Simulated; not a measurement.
**Convergence study of the k-point mesh at a smearing width of 0.02 eV for Ge (Imma, 2 atoms in the cell)**

```xyz
2
Lattice="-2.5084 2.6641 1.4441 2.5084 -2.6641 1.4441 2.5084 2.6641 -1.4441" Properties=species:S:1:pos:R:3 pbc="T T T"
Ge     2.5084    -1.3321     1.3091
Ge     0.0000     3.9962     0.1850
```

Method: PBE (plane waves, PAW).

Base settings: basis.ecutwfc = 30.9 Ry; kpoints.mp_grid.grid = 13 13 13; hamiltonian.xc = pbe; hamiltonian.pseudopotentials = {kind: paw} (the program's default PAW files); scf.occupations.method = fermi_dirac; scf.occupations.width = 0.0073 Ry.

In this ladder: scf.occupations.width = 0.0015 Ry.

Only quantities that move along the ladder and can be compared are tabulated.

The count of work is k-points × plane waves × bands × iterations; it is no time. 

The starting cell comes from a database of computed structures (which also holds hypothetical and non-ambient phases and stackings), without a prior relaxation at this level. Its lattice was rescaled by up to half a per cent. One atom was moved a little off its site on purpose. The program's pressure includes its estimate of the finite-basis (Pulay) stress.

Steps (kpoints.mp_grid.grid): 5 5 5; 6 6 6; 7 7 7; 8 8 8; 10 10 10; 12 12 12; 14 14 14; 17 17 17; 25 25 25; 31 31 31.

What is the coarsest kpoints.mp_grid.grid that holds the pressure within 0.1 GPa of the last step, with all finer ones?

8 8 8, at 0.023 of the last step's count of work; the step before is off by 0.63 GPa.

What is the coarsest kpoints.mp_grid.grid that holds the free energy within 1 meV/atom of the last step, with all finer ones?

14 14 14, at 0.10 of the last step's count of work; the step before is off by 1.5 meV/atom.

What is the coarsest kpoints.mp_grid.grid that holds the forces within 0.005 eV/Å of the last step, with all finer ones?

25 25 25; the step before is off by 0.012 eV/Å.

```csv
kpoints.mp_grid.grid,free energy less the last step's (meV/atom),pressure (GPa),largest difference of a force vector from the last step's (eV/Å),count of work / last
5 5 5,21.08,0.90,0.037,0.0066
6 6 6,-4.78,0.74,0.031,0.011
7 7 7,-14.52,-0.59,0.041,0.018
8 8 8,-2.15,0.01,0.023,0.023
10 10 10,3.45,0.01,0.026,0.042
12 12 12,-1.50,0.08,0.023,0.068
14 14 14,0.18,0.02,0.004,0.10
17 17 17,-0.65,0.05,0.012,0.18
25 25 25,-0.20,0.04,0.001,0.54
31 31 31,0.00,0.05,0.000,1.0
```

Keys are those of the program.
